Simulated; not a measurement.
Take TaS$_{2}$ in the CdI2 type structure (space group P-3m1, No. 164; layered, stacked along the Cartesian z axis) as the base.

```
CELL_PARAMETERS angstrom
      3.36644     0.00000     0.00000
     -1.68322     2.91543     0.00000
      0.00000     0.00000     5.95434
ATOMIC_POSITIONS crystal
  Ta 0.00000 0.00000 0.00000
  S  0.33333 0.66667 0.25511
  S  0.66667 0.33333 0.74489
```

Level of theory: r2SCAN+rVV10 (PAW; 500 eV plane waves; no SOC).

For the base:

The density comes out as 6.96 g/cm³ and the band gap is zero.

Perturbation: the layers are restacked (two layers a cell, second shifted by a/√3 one way, start P-3m1; a/√3 is a third of the long diagonal of a hexagonal layer's cell, and shifts in brackets are in units of the in-plane vectors) and relaxed.

Starting cell:

```
CELL_PARAMETERS angstrom
     -1.68322    -2.91543     0.00000
     -1.68322     2.91543     0.00000
      0.00000     0.00000   -11.90869
ATOMIC_POSITIONS crystal
  S  0.66667 0.33333 0.00000
  Ta 0.00000 0.00000 0.87244
  S  0.33333 0.66667 0.74489
  S  0.00000 0.00000 0.50000
  Ta 0.33333 0.66667 0.37244
  S  0.66667 0.33333 0.24489
```

What happens to the energy relative to the base, density and band gap?

The energy increases by 0.02 eV/atom (to 0.01 eV only: unlike meshes or grids); the density falls by 0.38 g/cm³, from 6.96 g/cm³ to 6.58 g/cm³; the band gap is still zero.

Stability against distortions was not tested. All final runs are without spin polarisation. An odd electron count without spin: TaS2.
